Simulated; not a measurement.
Antifluorite Rb₂S, treated with r²SCAN-D4 (PAW).

Input:

Input:
```yaml
crystal:
  lattice:
    - [0.0, 3.8724960082, 3.8724960082]
    - [3.8724960082, 0.0, 3.8724960082]
    - [3.8724960082, 3.8724960082, 0.0]
  atoms:
    - { symbol: Rb, position: [0.25, 0.25, 0.25] }
    - { symbol: Rb, position: [0.75, 0.75, 0.75] }
    - { symbol: S, position: [0.0, 0.0, 0.0] }
basis:
  ecutwfc: 560
  ecutrho_ratio: 4
  xc_grid: 3
kpoints:
  mp_grid: { grid: [8, 8, 8] }
  band_path:
    path:
      - [0.0, 0.0, 0.0]
      - [0.0625, 0.0, 0.0625]
      - [0.125, 0.0, 0.125]
      - [0.1875, 0.0, 0.1875]
      - [0.25, 0.0, 0.25]
      - [0.3125, 0.0, 0.3125]
      - [0.375, 0.0, 0.375]
      - [0.4375, 0.0, 0.4375]
      - [0.5, 0.0, 0.5]
      - [0.5625, 0.125, 0.5625]
      - [0.625, 0.25, 0.625]
      - [0.375, 0.375, 0.75]
      - [0.328125, 0.328125, 0.65625]
      - [0.28125, 0.28125, 0.5625]
      - [0.234375, 0.234375, 0.46875]
      - [0.1875, 0.1875, 0.375]
      - [0.140625, 0.140625, 0.28125]
      - [0.09375, 0.09375, 0.1875]
      - [0.046875, 0.046875, 0.09375]
      - [0.083333, 0.083333, 0.083333]
      - [0.166667, 0.166667, 0.166667]
      - [0.25, 0.25, 0.25]
      - [0.333333, 0.333333, 0.333333]
      - [0.416667, 0.416667, 0.416667]
      - [0.5, 0.5, 0.5]
      - [0.5, 0.45, 0.55]
      - [0.5, 0.4, 0.6]
      - [0.5, 0.35, 0.65]
      - [0.5, 0.3, 0.7]
      - [0.5, 0.25, 0.75]
      - [0.5, 0.166667, 0.666667]
      - [0.5, 0.083333, 0.583333]
    npoints: 1
hamiltonian:
  xc: r2scan
  dispersion: d4
  pseudopotentials: { kind: paw }
scf:
  occupations: { method: fermi_dirac, width: 0.01 }
  convergence: { dr2_threshold: 0.0000000003 }
output:
  forces: true
  stress: true
  eigenvalues: true
  write_bands: true
```

From the output:

```
Crystal: 3 atoms, lattice volume = 116.146 Å³
Basis set: ecut = 560 eV, 3479 PW (Γ), exchange–correlation on 135×135×135 points (27 copies of the dense FFT grid, shifted against one another)
Bands: 16, of which v1, the nominal top of the filled ones, is band 12 counted from 1 (11 counted from 0)
Symmetry: 48 space group operations
Space group: Fm-3m (ITA 225), of the structure as read, at distance tolerance 4.9e-5 Å
k-points: 29 of 512
Functional: x = r2scan, c = r2scan; τ floored in thin density (d = 2e-4 eV/Å³)
SCF iter   1: F=—  HF=-7465.526238 eV  |F-HF|=—  |Δ(HF+E_count)|=         —  Δρ=3.65e-3  dr2=9.43e-3  dr2_τ=5.02e-3
SCF iter   2: F=—  HF=-7465.558557 eV  |F-HF|=—  |Δ(HF+E_count)|=   3.23e-2  Δρ=2.02e-3  dr2=1.84e-3  dr2_τ=2.26e-4
  ...
SCF iter   7: F=—  HF=-7465.559161 eV  |F-HF|=—  |Δ(HF+E_count)|=   1.23e-9  Δρ=1.40e-6  dr2=1.35e-9  dr2_τ=8.20e-11
SCF iter   8: F=-7465.559161 eV  HF=-7465.559161 eV  |F-HF|=1.82e-11  |Δ(HF+E_count)|=  5.39e-10  Δρ=2.39e-7  dr2=5.41e-11  dr2_τ=1.39e-11
SCF 1 converged in 8 iterations: F = -7465.559161 eV  dr2 = 5.41e-11
SCF converged after 8 iterations
Free energy (F): -7465.559161 eV
Internal energy: -7465.559161 eV  (E = F + TS)
E sigma→0 (E₀):  -7465.559161 eV
Fermi energy:    4.230185 eV
--- Forces (eV/Å), atoms counted from 1 ---
  atom   1  Rb    -0.00000000     0.00000000     0.00000000
  atom   2  Rb    -0.00000000    -0.00000000    -0.00000000
  atom   3  S     -0.00000000    -0.00000000    -0.00000000
--- Stress (GPa, compression-positive) ---
        0.000105       0.000000       0.000000
        0.000000       0.000105      -0.000000
       -0.000000      -0.000000       0.000105
  P = ⅓ Tr σ = 0.0001 GPa (0.001 kbar)
```

The PAW data were made under PBE.

Cost on a shared machine: about 11 core-seconds (a rough figure).
